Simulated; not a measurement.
**Relaxation of the atoms of K2PtCl6 (Fm-3m, 9 atoms in the cell) at several settings**

```
CELL_PARAMETERS angstrom
      0.00000     4.89076     4.89076
      4.89076     0.00000     4.89076
      4.89076     4.89076     0.00000
ATOMIC_POSITIONS crystal
  K  0.25000 0.25000 0.25000
  K  0.75000 0.75000 0.75000
  Pt 0.00000 0.00000 0.00000
  Cl 0.76168 0.23832 0.76168
  Cl 0.23832 0.76168 0.23832
  Cl 0.76168 0.23832 0.23832
  Cl 0.23832 0.76168 0.76168
  Cl 0.76168 0.76168 0.23832
  Cl 0.23832 0.23832 0.76168
```

Base: PBEsol, default PAW files made with PBE. Its settings: basis.ecutwfc = 420 eV; kpoints.mp_grid.grid = 4 4 4; hamiltonian.xc = pbesol; hamiltonian.pseudopotentials = {kind: paw} (the program's default PAW files); scf.occupations.method = fixed. Starting volume 26.00 Å³ per atom.

Each line gives the change from the base single point and the result:

- atoms moved at random; relax: default → atoms; relax.f_tol: default → 0.005 eV/Å: pressure -0.22 GPa; largest force (vector length) 0.003 eV/Å; relaxation steps 11; free energy against the base single point -1.2 meV/atom.
- atoms moved at random; relax: default → atoms; relax.f_tol: default → 0.1 eV/Å: pressure -0.27 GPa; largest force (vector length) 0.038 eV/Å; relaxation steps 7; free energy against the base single point -0.9 meV/atom.
- relax: default → atoms: pressure -0.26 GPa; relaxation steps 3; free energy against the base single point -0.8 meV/atom.

The last run kept the Fm-3m symmetry throughout. The runs from moved atoms had no symmetry imposed, and the one at 0.005 eV/Å ended with the PtCl6 octahedra slightly rotated, lower in energy than the symmetric structure at this level and fixed cell.

The starting cell comes from a database of computed structures (which also holds hypothetical and non-ambient phases and stackings), without a prior relaxation at this level. The program's pressure includes its estimate of the finite-basis (Pulay) stress.

Keys are those of the program.
